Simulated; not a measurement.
A junction of MgSe and CdSe (zinc blende or diamond type) with the (001) plane, the lattice of MgSe, plain interfaces has a valence offset of +0.85 eV and a conduction offset of -1.29 eV (CdSe less MgSe; cell of 6/6 layers).

Plane-wave PAW runs of the program at 420 eV without spin–orbit coupling: superlattices relaxed at PBE give the line-up of the potential, and HSE06 the edges of the strained bulks, on coarser meshes and at the points of PBE's edges. Conduction edges are the lowest valleys, and lattices are PBE's, which mostly lie over measured ones. Materials are held in the type named, stable or not, and perovskites are cubic and untilted by symmetry.

The pair is picked from cases where an offset moves by 0.05 eV or more; larger jumps than 0.2 eV per 1 % of strain, or 0.6 eV, are left out as doubtful line-ups.

### Question
How do they change on going to the (110) plane (cell of 7/7 layers)?

### Answer
The valence offset moves by +0.09 eV to +0.94 eV, and the conduction offset moves by +0.08 eV to -1.21 eV.
